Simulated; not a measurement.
Start of a relaxation of zinc blende BeTe, (111) cell, strained to Si (held in plane at the lattice of Si):

```
CELL_PARAMETERS angstrom
      3.86787     0.00000     0.00000
     -1.93394     3.34968     0.00000
      0.00000     0.00000    10.03377
ATOMIC_POSITIONS crystal
  Be 0.00000 0.00000 0.00000
  Te 0.00000 0.00000 0.25000
  Be 0.33333 0.66667 0.33333
  Te 0.33333 0.66667 0.58333
  Be 0.66667 0.33333 0.66667
  Te 0.66667 0.33333 0.91667
```

Method: PBE (plane waves to 420 eV, PAW). No spin–orbit coupling. Its k-point mesh 9×9×3, Fermi–Dirac width 0.01 eV.

Held fixed: cell quantities a, b, angles; free forces relaxed under 0.01 eV/Å.

Problem. What does it relax into, and how much energy is released?

Solution. The energy falls by 0.024 eV, and the end has space group R3m, which the start had and the run cannot lower.

```
CELL_PARAMETERS angstrom
      3.86787     0.00000     0.00000
     -1.93394     3.34968     0.00000
      0.00000     0.00000     9.94443
ATOMIC_POSITIONS crystal
  Be 0.00000 0.00000 0.00202
  Te 0.00000 0.00000 0.24798
  Be 0.33333 0.66667 0.33536
  Te 0.33333 0.66667 0.58131
  Be 0.66667 0.33333 0.66869
  Te 0.66667 0.33333 0.91464
```
